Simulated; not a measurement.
A 72-atom cell of Cu on the Ta site in epsilon TaN, charge 0, off equilibrium (a step of a relaxation). Computed with PBE, PAW (plane waves to 420 eV). 4×4×4 Γ-centred k-points, no spin polarisation. The relaxation began from host sites. No random moves were made, so the site's symmetry is held.

```
72
Lattice="10.455 0.000 0.000 -5.227 9.054 0.000 0.000 0.000 8.764" Properties=species:S:1:pos:R:3 pbc="T T T"
Ta     0.000     0.000     0.000
Cu     0.000     3.018     1.461
Ta     2.614     1.509     1.461
N     -1.026     1.776     0.000
N      2.051     0.000     0.000
N      1.588     2.751     0.000
Ta     0.000     0.000     2.921
Ta     0.000     3.018     4.382
Ta     2.614     1.509     4.382
N     -1.026     1.776     2.921
N      2.051     0.000     2.921
N      1.588     2.751     2.921
Ta     0.000     0.000     5.843
Ta     0.000     3.018     7.303
Ta     2.614     1.509     7.303
N     -1.026     1.776     5.843
N      2.051     0.000     5.843
N      1.588     2.751     5.843
Ta    -2.614     4.527     0.000
Ta    -2.614     7.545     1.461
Ta     0.000     6.036     1.461
N     -3.639     6.303     0.000
N     -0.562     4.527     0.000
N     -1.026     7.277     0.000
Ta    -2.614     4.527     2.921
Ta    -2.614     7.545     4.382
Ta     0.000     6.036     4.382
N     -3.639     6.303     2.921
N     -0.562     4.527     2.921
N     -1.026     7.277     2.921
Ta    -2.614     4.527     5.843
Ta    -2.614     7.545     7.303
Ta     0.000     6.036     7.303
N     -3.639     6.303     5.843
N     -0.562     4.527     5.843
N     -1.026     7.277     5.843
Ta     5.227     0.000     0.000
Ta     5.227     3.018     1.461
Ta     7.841     1.509     1.461
N      4.202     1.776     0.000
N      7.279     0.000     0.000
N      6.815     2.751     0.000
Ta     5.227     0.000     2.921
Ta     5.227     3.018     4.382
Ta     7.841     1.509     4.382
N      4.202     1.776     2.921
N      7.279     0.000     2.921
N      6.815     2.751     2.921
Ta     5.227     0.000     5.843
Ta     5.227     3.018     7.303
Ta     7.841     1.509     7.303
N      4.202     1.776     5.843
N      7.279     0.000     5.843
N      6.815     2.751     5.843
Ta     2.614     4.527     0.000
Ta     2.614     7.545     1.461
Ta     5.227     6.036     1.461
N      1.588     6.303     0.000
N      4.665     4.527     0.000
N      4.202     7.277     0.000
Ta     2.614     4.527     2.921
Ta     2.614     7.545     4.382
Ta     5.227     6.036     4.382
N      1.588     6.303     2.921
N      4.665     4.527     2.921
N      4.202     7.277     2.921
Ta     2.614     4.527     5.843
Ta     2.614     7.545     7.303
Ta     5.227     6.036     7.303
N      1.588     6.303     5.843
N      4.665     4.527     5.843
N      4.202     7.277     5.843
```

Task: Which atoms (counted from 1) feel the largest forces, and how much energy is released by the end of this relaxation?

Result: 
```tsv
atom	Fx	Fy	Fz	size (eV/Å)
Ta8	0.00	0.00	-1.51	1.51
Ta14	0.00	0.00	1.51	1.51
```
Relaxation lowers the energy by 0.43 eV.
